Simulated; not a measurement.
# GaS: response to strain

The reference is GaS in the beta-GaS type structure (space group P6_3/mmc, No. 194; a = 3.591 Å, c = 15.449 Å; layered, stacked along the Cartesian z axis). Axes: x lies along a and z along c of the hexagonal cell.

Strains are applied to the cell and any free atomic positions relax; under biaxial strain the out-of-plane vector relaxes too.

Method: PBE-D3(BJ), PAW, cutoff 420 eV, without spin-orbit coupling.

Task: Only one of these has a direct gap. Which?
(A) tensor shear ε_xz = −3.15 %
(B) isotropic strain +0.74 %
(C) strain tensor (xx, yy, zz, yz, xz, xy) = (−0.20, +2.14, +0.01, −0.55, −0.32, +0.91) %
(D) biaxial strain −1.46 %, plane normal [001], relaxed out of plane
(E) strain tensor (xx, yy, zz, yz, xz, xy) = (−0.75, −0.18, −1.49, +2.36, −0.89, +0.14) %

Result: B, isotropic strain +0.74 %. Computed: isotropic strain +0.74 %: direct at Γ; strain tensor (xx, yy, zz, yz, xz, xy) = (−0.75, −0.18, −1.49, +2.36, −0.89, +0.14) %: indirect, Γ → U₂; tensor shear ε_xz = −3.15 %: indirect, Γ → V₂; biaxial strain −1.46 %, plane normal [001], relaxed out of plane: indirect, Γ → M; strain tensor (xx, yy, zz, yz, xz, xy) = (−0.20, +2.14, +0.01, −0.55, −0.32, +0.91) %: indirect, Γ → T₂

Whether these cells are dynamically stable was not tested. k-point labels follow each cell's own Brillouin zone.
